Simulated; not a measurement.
**(BeTe)9/(ZnSe)1 zinc blende (001) superlattice on Ge**

A (001) superlattice of 9 double layers of BeTe and 1 of ZnSe (both in the zinc blende type), in-plane lattice that of Ge; the cell holds Be9Te9Zn1Se1; its two interfaces are unlike, and offsets are their mean.

The numbers are results of PBE (plane waves to 420 eV, PAW), not measurements. No spin–orbit coupling; with elements this heavy it can move edges by tenths of an eV. Its k-point mesh 6×6×1, Fermi–Dirac width 0.01 eV.

- period = 27.97 Å
- in-plane lattice vector = 4.078 Å
- strain of bulk BeTe held on this lattice, in plane and along the normal = +1.82 %, then -1.37 %
- strain of bulk ZnSe held on this lattice, in plane and along the normal = +0.59 %, then -0.68 %
- PBE gap of the superlattice over the mesh and listed points off it = 1.91 eV

```yaml
crystal:
  lattice:
    - [4.07765, 0.00000, 0.00000]
    - [0.00000, 4.07765, 0.00000]
    - [0.00000, 0.00000, 27.96867]
  atoms:
    - { symbol: Be, position: [0.00000, 0.00000, 0.99924] }
    - { symbol: Te, position: [0.50000, 0.00000, 0.04903] }
    - { symbol: Be, position: [0.50000, 0.50000, 0.09876] }
    - { symbol: Te, position: [0.00000, 0.50000, 0.14862] }
    - { symbol: Be, position: [0.00000, 0.00000, 0.19848] }
    - { symbol: Te, position: [0.50000, 0.00000, 0.24836] }
    - { symbol: Be, position: [0.50000, 0.50000, 0.29824] }
    - { symbol: Te, position: [0.00000, 0.50000, 0.34815] }
    - { symbol: Be, position: [0.00000, 0.00000, 0.39804] }
    - { symbol: Te, position: [0.50000, 0.00000, 0.44796] }
    - { symbol: Be, position: [0.50000, 0.50000, 0.49787] }
    - { symbol: Te, position: [0.00000, 0.50000, 0.54779] }
    - { symbol: Be, position: [0.00000, 0.00000, 0.59770] }
    - { symbol: Te, position: [0.50000, 0.00000, 0.64763] }
    - { symbol: Be, position: [0.50000, 0.50000, 0.69755] }
    - { symbol: Te, position: [0.00000, 0.50000, 0.74750] }
    - { symbol: Be, position: [0.00000, 0.00000, 0.79760] }
    - { symbol: Te, position: [0.50000, 0.00000, 0.84681] }
    - { symbol: Zn, position: [0.50000, 0.50000, 0.90625] }
    - { symbol: Se, position: [0.00000, 0.50000, 0.95778] }
```
